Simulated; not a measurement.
# PbS, response to strain

Start from PbS (space group Cmcm, No. 63; a = 4.129 Å, b = 11.735 Å, c = 4.259 Å; a cell from a computed database, its experimental status unchecked; extended double layers of Pb and S stacked along b). Axes: x, y, z lie along a, b, c of the conventional cell.

Strains are applied to the cell and any free atomic positions relax; under biaxial strain the out-of-plane vector relaxes too; under stress the whole cell relaxes.

Level of theory: plane-wave PAW DFT at the r2SCAN+rVV10 level (unnamed code 500 eV), spin-orbit coupling left out.

Notes on the quantities. pressure: mean of the normal stresses, compression positive.

| change | band gap | pressure | shortest interatomic distance |
|---|---|---|---|
| base | 1.34 eV | 0.00 GPa | 2.682 Å |
| biaxial strain −3.75 %, plane normal [001], relaxed out of plane | 1.05 eV | 1.63 GPa | 2.675 Å |
| biaxial strain −1.57 %, plane normal [001], relaxed out of plane | 1.31 eV | 0.64 GPa | 2.680 Å |
| biaxial strain −1.23 %, plane normal [001], relaxed out of plane | 1.35 eV | 0.49 GPa | 2.681 Å |
| biaxial strain +0.61 %, plane normal [001], relaxed out of plane | 1.34 eV | -0.23 GPa | 2.683 Å |
| biaxial strain +3.90 %, plane normal [001], relaxed out of plane | 1.29 eV | -1.24 GPa | 2.679 Å |
| isotropic strain −1.30 % | 1.19 eV | 1.94 GPa | 2.683 Å |
| isotropic strain +0.65 % | 1.41 eV | -0.81 GPa | 2.681 Å |
| uniaxial strain ε_yy = −0.23 % | 1.35 eV | 0.07 GPa | 2.682 Å |
| uniaxial stress, 1 GPa compression along z | 1.29 eV | – | 2.682 Å |

With Pb present, leaving out spin-orbit coupling can change the band edges. Beyond what the load breaks, stability against distortions was not tested. This is not the structure that PbS has at room temperature and ambient pressure.
